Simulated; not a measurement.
SnO$_{2}$ (P4_2/mnm): electron mass 0.190 mₑ, hole mass 1.55 mₑ, dielectric constants ε∞ = 4.54 and ε₀ = 12.0, effective LO phonon energy 65 meV (band masses from PBEsol with spin-orbit coupling, rigid bands run with cell and atoms relaxed with PBEsol; dielectric constants and zone-centre modes from LDA on its own relaxed cell).

Task: Estimate a shallow donor's binding energy, its radius and the Mott density in the hydrogenic model.

Result: E_d = 13.606 eV × m/ε₀² = 18.0 meV and a = 0.0529 nm × ε₀/m = 3.34 nm; n^(1/3) a = 0.26 gives 4.7e17 cm⁻³. The orbit spans many cells, so the model is sensible.

Task: Bracket the exciton binding energy.

Result: The reduced mass is 0.169 mₑ, which gives 16.0 meV with ε₀ and 112 meV with ε∞. The phonon energy lies between the two, so neither limit holds, and the model's value lies between them.

Isotropic masses (harmonic means over directions) and a parabolic band; the masses carry the functional's gap error.
